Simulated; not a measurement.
Si_Nb in ferroelectric LiNbO3 (start: the Nb site; 120-site cell, 2×2×2 Γ-centred sampling), O-rich (Δμ(Nb) = -10.05 eV, Δμ(Si) = -8.35 eV, bounded by Li2O2 (P6_3/mmc), alpha cristobalite; only phases computed here count, gases as isolated molecules at 0 K). Method: PBE, PAW (plane waves to 420 eV). In charge state 0 (moment 1.0 μB) the formation energy is 2.01 eV. The crystal has 1.83 × 10^22 Nb sites per cm³. Reference phases: silicon, bcc Nb.

Question: Estimate the equilibrium concentration of the neutral defect alone at 1100 K in the dilute limit, leaving out vibrational entropy and degeneracy.

Answer: kT = 0.0948 eV; c = N exp(−E_f / kT) = 1.83 × 10^22 × exp(−21.2) ≈ 1 × 10^13 cm^-3. An error of 0.2 eV in E_f moves this by a factor of 8. Charged Si_Nb comes on top: at every Fermi level in the gap, charge state +1 or -1 lies below the neutral one, so the total concentration is higher.
